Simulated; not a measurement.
# A computed series for MoTe2: thickness series

Consider MoTe2 in the 2H-MoS2 type structure (space group P6_3/mmc, No. 194; a = 3.497 Å, c = 13.696 Å; layered, stacked along the Cartesian z axis).

Free-standing slabs (3 atom(s) a layer) normal to the stacking axis with 15 Å of vacuum; in-plane cell relaxed.

Computed with PBE-D3(BJ), PAW, 420 eV (scalar-relativistic without spin-orbit coupling).

Base values:

| Property | Result |
|---|---|
| Band gap | 0.60 eV |

The aim is a band gap between 1.12 eV and 1.24 eV. Which of these changes reaches it?
A) 1 layer
B) 2 layers
C) 3 layers

A, 1 layer. It gives 1.19 eV; 2 layers gives 0.83 eV; 3 layers gives 0.72 eV. Changes not listed may reach it too

With Te present, leaving out spin-orbit coupling can change the band edges. No phonon test of stability was made. The D3 term's C6 switches between coordination references near this geometry, which can add small steps to energies.
